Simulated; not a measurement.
## Magnetic orders in FeNi3

Consider FeNi₃ in the Cu3Au type structure (space group Pm-3m, No. 221; a = 3.544 Å; ferromagnetic).

Each order is relaxed in cell and atoms; arrows give the starting signs on the magnetic atoms.

Calculations: unnamed code, PBE, PAW, cutoff 420 eV, spin-orbit coupling left out.

Notes on the quantities. energy relative to the base: σ→0; rounded to 0.01 eV.

```csv
change,volume per atom,energy relative to the base
base,11.13 Å³,0.00 eV/atom
"↑↑↑↑↑↓↓↓ start, q = (0, 1/2, 1/2), 8 atoms",11.13 Å³,0.00 eV/atom
"↑↓↑↓↑↓↑↑ start, q = (0, 0, 1/2), 8 atoms",11.13 Å³,0.00 eV/atom
"↑↑↓↓↑↓↓↓ start, q = (0, 0, 1/2), 8 atoms",11.13 Å³,0.00 eV/atom
non-magnetic,…,…
"↑↓↑↓↓↑↑↑ start, q = (0, 0, 1/2), 8 atoms",11.13 Å³,0.00 eV/atom
```

Problem. Some entries are withheld; estimate them.

Solution. 
- non-magnetic, volume per atom: 10.70 Å³
- non-magnetic, energy relative to the base: +0.26 eV/atom

The magnetic state is the one reached from the starting moments; the real material's order can differ, and small cells can't hold many antiferromagnetic ones. Whether these cells are dynamically stable was not tested. The starting order was lost, and the moments turned parallel to give the same ferromagnetic state as the base, for ↑↑↑↑↑↓↓↓ start, q = (0, 1/2, 1/2), 8 atoms, ↑↓↑↓↑↓↑↑ start, q = (0, 0, 1/2), 8 atoms, ↑↑↓↓↑↓↓↓ start, q = (0, 0, 1/2), 8 atoms and ↑↓↑↓↓↑↑↑ start, q = (0, 0, 1/2), 8 atoms; another magnetic solution may exist. Spin-polarised in the final run: ↑↑↑↑↑↓↓↓ start, q = (0, 1/2, 1/2), 8 atoms, base, ↑↓↑↓↑↓↑↑ start, q = (0, 0, 1/2), 8 atoms, ↑↑↓↓↑↓↓↓ start, q = (0, 0, 1/2), 8 atoms and ↑↓↑↓↓↑↑↑ start, q = (0, 0, 1/2), 8 atoms; the other runs are not.
